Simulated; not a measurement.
Subject: the energy of configuration A over configuration B. The value is E(A) − E(B).

Cell A: a periodic stack of composition Al32Ga32As64, 4.33 g/cm³, strained in plane, with a, b and their angle held at those of GaAs (zinc blende, F-43m); spin state with PBE: run without spin, k-point mesh 3×3×2.
```
CELL_PARAMETERS angstrom
     11.49285     0.00000     0.00008
      0.00000    11.49285     0.00001
      0.00016     0.00002    22.88551
ATOMIC_POSITIONS crystal
  Al 0.00001 0.00001 0.00061
  As 0.12501 0.12499 0.06292
  Al 0.24999 0.24999 0.00061
  As 0.37501 0.37498 0.06289
  Al 0.25002 0.00000 0.12524
  As 0.37505 0.12502 0.18749
  Al 0.00000 0.25003 0.12521
  As 0.12497 0.37505 0.18748
  Al 0.99989 0.99989 0.24968
  As 0.12450 0.12541 0.31183
  Al 0.25008 0.25007 0.24973
  As 0.37500 0.37508 0.31207
  Ga 0.24993 0.00000 0.37446
  As 0.37537 0.12540 0.43671
  Al 0.99981 0.24993 0.37448
  As 0.12493 0.37494 0.43654
  Al 0.00000 0.50000 0.00060
  As 0.12500 0.62501 0.06289
  Al 0.25002 0.75000 0.00061
  As 0.37500 0.87500 0.06292
  Al 0.25000 0.50000 0.12519
  As 0.37502 0.62496 0.18747
  Al 0.99996 0.74995 0.12521
  As 0.12497 0.87495 0.18746
  Al 0.99997 0.49998 0.24978
  As 0.12497 0.62495 0.31208
  Al 0.24988 0.74991 0.24972
  As 0.37535 0.87458 0.31188
  Al 0.24994 0.49997 0.37442
  As 0.37498 0.62499 0.43653
  Al 0.00004 0.75000 0.37433
  As 0.12418 0.87499 0.43688
  Al 0.49999 0.99998 0.00061
  As 0.62498 0.12500 0.06289
  Al 0.74999 0.25000 0.00060
  As 0.87499 0.37501 0.06289
  Al 0.74997 0.99998 0.12518
  As 0.87494 0.12503 0.18744
  Al 0.50002 0.25002 0.12521
  As 0.62501 0.37501 0.18748
  Al 0.50007 0.00009 0.24976
  As 0.62513 0.12498 0.31208
  Al 0.75003 0.25002 0.24974
  As 0.87501 0.37496 0.31210
  Al 0.75014 0.00013 0.37443
  As 0.87535 0.12465 0.43673
  Al 0.50011 0.25008 0.37428
  As 0.62504 0.37500 0.43651
  Al 0.50000 0.49999 0.00060
  As 0.62500 0.62499 0.06290
  Al 0.75000 0.74999 0.00061
  As 0.87501 0.87499 0.06289
  Al 0.75000 0.50000 0.12521
  As 0.87499 0.62497 0.18750
  Al 0.50001 0.74999 0.12521
  As 0.62502 0.87497 0.18749
  Al 0.50004 0.50003 0.24975
  As 0.62500 0.62501 0.31210
  Al 0.75001 0.74998 0.24976
  As 0.87497 0.87501 0.31207
  Al 0.75006 0.50003 0.37439
  As 0.87503 0.62505 0.43651
  Al 0.50006 0.75002 0.37448
  As 0.62511 0.87504 0.43654
  Al 0.99996 0.00017 0.49937
  As 0.12459 0.12471 0.56193
  Ga 0.24985 0.24997 0.49949
  As 0.37498 0.37500 0.56209
  Ga 0.24994 0.00012 0.62472
  As 0.37499 0.12497 0.68747
  Ga 0.00010 0.24994 0.62479
  As 0.12498 0.37498 0.68751
  Ga 0.00003 0.99998 0.75028
  As 0.12502 0.12499 0.81296
  Ga 0.24999 0.24995 0.75024
  As 0.37499 0.37498 0.81292
  Ga 0.25003 0.99998 0.87562
  As 0.37499 0.12499 0.93851
  Ga 0.99999 0.25002 0.87561
  As 0.12500 0.37500 0.93851
  Ga 0.99998 0.50002 0.49939
  As 0.12493 0.62501 0.56209
  Ga 0.25001 0.75001 0.49939
  As 0.37500 0.87500 0.56209
  Ga 0.24997 0.50003 0.62478
  As 0.37500 0.62501 0.68752
  Ga 0.99987 0.75006 0.62475
  As 0.12498 0.87504 0.68748
  Ga 0.00000 0.50000 0.75022
  As 0.12501 0.62499 0.81292
  Ga 0.24996 0.75004 0.75023
  As 0.37502 0.87500 0.81292
  Ga 0.25000 0.49999 0.87561
  As 0.37501 0.62499 0.93850
  Ga 0.00003 0.74998 0.87562
  As 0.12501 0.87500 0.93851
  Ga 0.50001 0.99989 0.49941
  As 0.62505 0.12489 0.56210
  Ga 0.74996 0.25004 0.49944
  As 0.87510 0.37497 0.56209
  Ga 0.75011 0.99987 0.62479
  As 0.87505 0.12495 0.68754
  Ga 0.50004 0.24998 0.62474
  As 0.62501 0.37500 0.68750
  Ga 0.49999 0.00001 0.75022
  As 0.62498 0.12500 0.81292
  Ga 0.75003 0.24997 0.75024
  As 0.87499 0.37501 0.81292
  Ga 0.74998 0.00001 0.87561
  As 0.87500 0.12500 0.93850
  Ga 0.49998 0.24999 0.87561
  As 0.62499 0.37500 0.93850
  Ga 0.50001 0.49999 0.49943
  As 0.62503 0.62503 0.56207
  Ga 0.75009 0.75004 0.49947
  As 0.87538 0.87536 0.56191
  Ga 0.75003 0.49998 0.62474
  As 0.87502 0.62500 0.68748
  Ga 0.49999 0.75000 0.62476
  As 0.62501 0.87501 0.68750
  Ga 0.50000 0.50000 0.75024
  As 0.62501 0.62501 0.81292
  Ga 0.75003 0.75002 0.75024
  As 0.87501 0.87499 0.81295
  Ga 0.75000 0.50001 0.87561
  As 0.87500 0.62500 0.93850
  Ga 0.50001 0.75000 0.87561
  As 0.62500 0.87499 0.93850
```

Cell B: a periodic stack of composition Al32Ga32As64, 4.33 g/cm³, strained in plane, with a, b and their angle held at those of GaAs (zinc blende, F-43m); spin state with PBE: run without spin, k-point mesh 3×3×2.
```yaml
crystal:
  lattice:
    - [11.49285, 0.00000, 0.00000]
    - [0.00000, 11.49285, 0.00000]
    - [0.00000, 0.00000, 22.88466]
  atoms:
    - { symbol: Al, position: [0.00000, 0.00000, 0.00063] }
    - { symbol: As, position: [0.12500, 0.12500, 0.06292] }
    - { symbol: Al, position: [0.25000, 0.25000, 0.00063] }
    - { symbol: As, position: [0.37500, 0.37500, 0.06292] }
    - { symbol: Al, position: [0.25000, 0.00000, 0.12523] }
    - { symbol: As, position: [0.37500, 0.12500, 0.18750] }
    - { symbol: Al, position: [0.00000, 0.25000, 0.12523] }
    - { symbol: As, position: [0.12500, 0.37500, 0.18750] }
    - { symbol: Al, position: [0.00000, 0.00000, 0.24977] }
    - { symbol: As, position: [0.12500, 0.12500, 0.31208] }
    - { symbol: Al, position: [0.25000, 0.25000, 0.24977] }
    - { symbol: As, position: [0.37500, 0.37500, 0.31208] }
    - { symbol: Al, position: [0.25000, 0.00000, 0.37437] }
    - { symbol: As, position: [0.37500, 0.12500, 0.43646] }
    - { symbol: Al, position: [0.00000, 0.25000, 0.37437] }
    - { symbol: As, position: [0.12500, 0.37500, 0.43646] }
    - { symbol: Al, position: [0.00000, 0.50000, 0.00063] }
    - { symbol: As, position: [0.12500, 0.62500, 0.06292] }
    - { symbol: Al, position: [0.25000, 0.75000, 0.00063] }
    - { symbol: As, position: [0.37500, 0.87500, 0.06292] }
    - { symbol: Al, position: [0.25000, 0.50000, 0.12523] }
    - { symbol: As, position: [0.37500, 0.62500, 0.18750] }
    - { symbol: Al, position: [0.00000, 0.75000, 0.12523] }
    - { symbol: As, position: [0.12500, 0.87500, 0.18750] }
    - { symbol: Al, position: [0.00000, 0.50000, 0.24977] }
    - { symbol: As, position: [0.12500, 0.62500, 0.31208] }
    - { symbol: Al, position: [0.25000, 0.75000, 0.24977] }
    - { symbol: As, position: [0.37500, 0.87500, 0.31208] }
    - { symbol: Al, position: [0.25000, 0.50000, 0.37437] }
    - { symbol: As, position: [0.37500, 0.62500, 0.43646] }
    - { symbol: Al, position: [0.00000, 0.75000, 0.37437] }
    - { symbol: As, position: [0.12500, 0.87500, 0.43646] }
    - { symbol: Al, position: [0.50000, 0.00000, 0.00063] }
    - { symbol: As, position: [0.62500, 0.12500, 0.06292] }
    - { symbol: Al, position: [0.75000, 0.25000, 0.00063] }
    - { symbol: As, position: [0.87500, 0.37500, 0.06292] }
    - { symbol: Al, position: [0.75000, 0.00000, 0.12523] }
    - { symbol: As, position: [0.87500, 0.12500, 0.18750] }
    - { symbol: Al, position: [0.50000, 0.25000, 0.12523] }
    - { symbol: As, position: [0.62500, 0.37500, 0.18750] }
    - { symbol: Al, position: [0.50000, 0.00000, 0.24977] }
    - { symbol: As, position: [0.62500, 0.12500, 0.31208] }
    - { symbol: Al, position: [0.75000, 0.25000, 0.24977] }
    - { symbol: As, position: [0.87500, 0.37500, 0.31208] }
    - { symbol: Al, position: [0.75000, 0.00000, 0.37437] }
    - { symbol: As, position: [0.87500, 0.12500, 0.43646] }
    - { symbol: Al, position: [0.50000, 0.25000, 0.37437] }
    - { symbol: As, position: [0.62500, 0.37500, 0.43646] }
    - { symbol: Al, position: [0.50000, 0.50000, 0.00063] }
    - { symbol: As, position: [0.62500, 0.62500, 0.06292] }
    - { symbol: Al, position: [0.75000, 0.75000, 0.00063] }
    - { symbol: As, position: [0.87500, 0.87500, 0.06292] }
    - { symbol: Al, position: [0.75000, 0.50000, 0.12523] }
    - { symbol: As, position: [0.87500, 0.62500, 0.18750] }
    - { symbol: Al, position: [0.50000, 0.75000, 0.12523] }
    - { symbol: As, position: [0.62500, 0.87500, 0.18750] }
    - { symbol: Al, position: [0.50000, 0.50000, 0.24977] }
    - { symbol: As, position: [0.62500, 0.62500, 0.31208] }
    - { symbol: Al, position: [0.75000, 0.75000, 0.24977] }
    - { symbol: As, position: [0.87500, 0.87500, 0.31208] }
    - { symbol: Al, position: [0.75000, 0.50000, 0.37437] }
    - { symbol: As, position: [0.87500, 0.62500, 0.43646] }
    - { symbol: Al, position: [0.50000, 0.75000, 0.37437] }
    - { symbol: As, position: [0.62500, 0.87500, 0.43646] }
    - { symbol: Ga, position: [0.00000, 0.00000, 0.49937] }
    - { symbol: As, position: [0.12500, 0.12500, 0.56208] }
    - { symbol: Ga, position: [0.25000, 0.25000, 0.49937] }
    - { symbol: As, position: [0.37500, 0.37500, 0.56208] }
    - { symbol: Ga, position: [0.25000, 0.00000, 0.62476] }
    - { symbol: As, position: [0.37500, 0.12500, 0.68750] }
    - { symbol: Ga, position: [0.00000, 0.25000, 0.62476] }
    - { symbol: As, position: [0.12500, 0.37500, 0.68750] }
    - { symbol: Ga, position: [0.00000, 0.00000, 0.75024] }
    - { symbol: As, position: [0.12500, 0.12500, 0.81292] }
    - { symbol: Ga, position: [0.25000, 0.25000, 0.75024] }
    - { symbol: As, position: [0.37500, 0.37500, 0.81292] }
    - { symbol: Ga, position: [0.25000, 0.00000, 0.87563] }
    - { symbol: As, position: [0.37500, 0.12500, 0.93854] }
    - { symbol: Ga, position: [0.00000, 0.25000, 0.87563] }
    - { symbol: As, position: [0.12500, 0.37500, 0.93854] }
    - { symbol: Ga, position: [0.00000, 0.50000, 0.49937] }
    - { symbol: As, position: [0.12500, 0.62500, 0.56208] }
    - { symbol: Ga, position: [0.25000, 0.75000, 0.49937] }
    - { symbol: As, position: [0.37500, 0.87500, 0.56208] }
    - { symbol: Ga, position: [0.25000, 0.50000, 0.62476] }
    - { symbol: As, position: [0.37500, 0.62500, 0.68750] }
    - { symbol: Ga, position: [0.00000, 0.75000, 0.62476] }
    - { symbol: As, position: [0.12500, 0.87500, 0.68750] }
    - { symbol: Ga, position: [0.00000, 0.50000, 0.75024] }
    - { symbol: As, position: [0.12500, 0.62500, 0.81292] }
    - { symbol: Ga, position: [0.25000, 0.75000, 0.75024] }
    - { symbol: As, position: [0.37500, 0.87500, 0.81292] }
    - { symbol: Ga, position: [0.25000, 0.50000, 0.87563] }
    - { symbol: As, position: [0.37500, 0.62500, 0.93854] }
    - { symbol: Ga, position: [0.00000, 0.75000, 0.87563] }
    - { symbol: As, position: [0.12500, 0.87500, 0.93854] }
    - { symbol: Ga, position: [0.50000, 0.00000, 0.49937] }
    - { symbol: As, position: [0.62500, 0.12500, 0.56208] }
    - { symbol: Ga, position: [0.75000, 0.25000, 0.49937] }
    - { symbol: As, position: [0.87500, 0.37500, 0.56208] }
    - { symbol: Ga, position: [0.75000, 0.00000, 0.62476] }
    - { symbol: As, position: [0.87500, 0.12500, 0.68750] }
    - { symbol: Ga, position: [0.50000, 0.25000, 0.62476] }
    - { symbol: As, position: [0.62500, 0.37500, 0.68750] }
    - { symbol: Ga, position: [0.50000, 0.00000, 0.75024] }
    - { symbol: As, position: [0.62500, 0.12500, 0.81292] }
    - { symbol: Ga, position: [0.75000, 0.25000, 0.75024] }
    - { symbol: As, position: [0.87500, 0.37500, 0.81292] }
    - { symbol: Ga, position: [0.75000, 0.00000, 0.87563] }
    - { symbol: As, position: [0.87500, 0.12500, 0.93854] }
    - { symbol: Ga, position: [0.50000, 0.25000, 0.87563] }
    - { symbol: As, position: [0.62500, 0.37500, 0.93854] }
    - { symbol: Ga, position: [0.50000, 0.50000, 0.49937] }
    - { symbol: As, position: [0.62500, 0.62500, 0.56208] }
    - { symbol: Ga, position: [0.75000, 0.75000, 0.49937] }
    - { symbol: As, position: [0.87500, 0.87500, 0.56208] }
    - { symbol: Ga, position: [0.75000, 0.50000, 0.62476] }
    - { symbol: As, position: [0.87500, 0.62500, 0.68750] }
    - { symbol: Ga, position: [0.50000, 0.75000, 0.62476] }
    - { symbol: As, position: [0.62500, 0.87500, 0.68750] }
    - { symbol: Ga, position: [0.50000, 0.50000, 0.75024] }
    - { symbol: As, position: [0.62500, 0.62500, 0.81292] }
    - { symbol: Ga, position: [0.75000, 0.75000, 0.75024] }
    - { symbol: As, position: [0.87500, 0.87500, 0.81292] }
    - { symbol: Ga, position: [0.75000, 0.50000, 0.87563] }
    - { symbol: As, position: [0.87500, 0.62500, 0.93854] }
    - { symbol: Ga, position: [0.50000, 0.75000, 0.87563] }
    - { symbol: As, position: [0.62500, 0.87500, 0.93854] }
```

Plane-wave PAW calculations with the program, its default PAW set, cutoff 420 eV, 500 eV for r2SCAN. The structures are at rest with PBE, within the held lattices; other levels are single points on them. Neutral cells; Fermi-Dirac smearing of at most 0.10 eV in the solids, energies taken to zero width. The lattices are those relaxed with PBE or held as stated, so at other levels the solids can be strained, which adds to the spread. Larger cells are relaxed from a start prepared with the learned potential CHGNet, on a coarser mesh till forces fall under 0.03 eV/Å, which some starts already meet. A dispersion term (D3(BJ), or D4 for r2SCAN) was computed beside these levels and is taken off wherever the name lacks it. No zero-point or thermal terms. The structures are the rest points that the relaxations reached, not proven lowest. Values are for these cell sizes. Cell B has symmetry P-4m2 and got no random move, so less symmetric positions, which may lie lower, weren't tried.

Task: Predict the value from r2SCAN.

Result: 0.02 eV for A less B, too close to call.

Task: List the value at the remaining levels and say how far they part.

Result: 
```csv
Functional,value (eV),less r2SCAN
PBE,0.02,0.00
```

The levels span only 0.00 eV, too little to tell them apart.
